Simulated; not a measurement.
Si vacancy + 1 H in 4H silicon carbide: one set of geometries, relaxed with PBE, evaluated (PAW, plane waves to 420 eV, 500 eV under r2SCAN) with PBE, r2SCAN.

Set-up: 96-site cell; 2×2×2 shifted k-points; start: the Si(k) site; 1 H on the vacancy's neighbours; total moment 1 μB at charges 0 and −2, and 0 at charge −1, where a start at 2 μB fell to opposed local moments (a broken-symmetry state); the neutral defect's high-spin state (3 μB) wasn't tried and may lie lower, which would shift the levels; charged states image-corrected; corrections pass 1 eV, so highly charged states may be off by several tenths; flagged in the runs: a host whose relaxation on this sampling wasn't shown to rest.

```tsv
quantity	PBE	r2SCAN
host gap (eV)	2.23	2.59
ε(0/−1) above the VBM (eV)	0.81	1.11
ε(−1/−2) above the VBM (eV)	1.48	1.75
neutral formation energy against H2 molecule in a box, silicon (eV)	5.76	5.70
largest moment on one atom at charge 0 (μB)	0.35	0.40
largest moment on one atom at charge −1 (μB)	0.28	0.36
largest moment on one atom at charge −2 (μB)	0.18	0.21
```

PBE narrows the gap by 0.36 eV against r2SCAN, the highest level run, and puts the levels 0.29 eV lower above the valence-band maximum on average.

The program is a quantum-chemistry and plane-wave code.
